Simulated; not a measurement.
The parent structure is ZnCu$_{2}$GeS$_{4}$ (space group I-4, No. 82; a = 5.267 Å, c = 10.485 Å).

Now apply this change: Cl takes the place of S on all its sites, then cell and atoms are relaxed.

Levels (PAW, earlier PAW set): PBEsol (420 eV, scalar-relativistic without spin-orbit coupling); PBEsol+SOC (420 eV, noncollinear with spin-orbit coupling).

The geometry is relaxed with PBEsol.

```
Item                                  Value
--------------------------  ---------------
PBEsol band gap                     0.29 eV
PBEsol smallest direct gap          0.78 eV
PBEsol pressure                    0.0 kbar
PBEsol gap character        indirect, M → P
```

With PBEsol+SOC at the same geometry, the band gap remains 0.29 eV; the smallest direct gap falls by 0.03 eV (0.78 eV → 0.75 eV); the pressure remains 0.0 kbar; the gap character remains indirect, M → P.

Single points use the geometry relaxed with PBEsol. Differences between runs with and without spin-orbit coupling are approximate. No phonon test of stability was made. As relaxed here, ZnCu2GeCl4 is a hypothetical phase, not in the database extracts checked. No Hubbard U is applied. The runs without spin-orbit coupling are not spin-polarised. ZnCu2GeCl4 changed shape or symmetry markedly on relaxing and may have left the parent's structure type. The zero or small gap of ZnCu2GeCl4 can change with the level of theory.
